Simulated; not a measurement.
**ZnSiP2: strain along the normal**

ZnSiP2 (chalcopyrite, I-42d, 18.707 Å³/atom and stress up to 0.01 GPa in the relaxed cell, c along z) under an equal strain ε in the (001) plane with the normal axis free, as in a coherent film. PBEsol in a plane-wave DFT program (PAW, default set), 420 eV, 9×9×9 Γ-centred mesh, Fermi-Dirac smearing 0.05 eV; ions are relaxed, or left where forces stay under 0.02 eV/Å, within the symmetry of each cell.

Here s stands for strain and y for normal strain.

| strain (%) | normal strain (%) |
|---|---|
| -3.00 | ? |
| -1.50 | 1.43 |
| -0.75 | 0.72 |
| 0.00 | 0.00 |
| 0.75 | -0.73 |
| 1.50 | -1.47 |

Q: Using a straight line, estimate the missing y at s = -3.00 from the other rows, showing the fit.

A: Means: s 0, y -0.010. About the means, the sum of products is -5.4375 and the sum of squares of s is 5.6250; the slope is their ratio. Least squares gives y = -0.010 - 0.9667·s. Residuals (row less fit): -0.010, 0.005, 0.010, 0.005, -0.010; standard error 0.011 (degrees of freedom: 3). The slope, -0.967 ± 0.005, is the elastic response of the normal axis, −2C13/C33. At the withheld row, y = -0.010 - 0.9667 × (-3.00) = 2.890%. The calculation gives 2.83%, 0.060% below the prediction (1.4 % of the range of y in the table). The row lies outside the fitted rows, so this is an extrapolation. From the scatter of the fitted rows alone, a prediction at this place has a standard error of 0.018%, so the miss is 3.3 times that.

A polynomial of degree 2 through the 8 other runs of the series gives 2.82 there, so most of the miss is curvature that the fit leaves out. Rows are the converged runs of the series near zero and its far end; series whose fitted rows scatter by over a few per cent of the range, as at a crossing or softening among them, aren't shown in this form, nor equations of state whose B0' disagrees with the runs' pressures. Most that stay on the fit to the last digits aren't either.
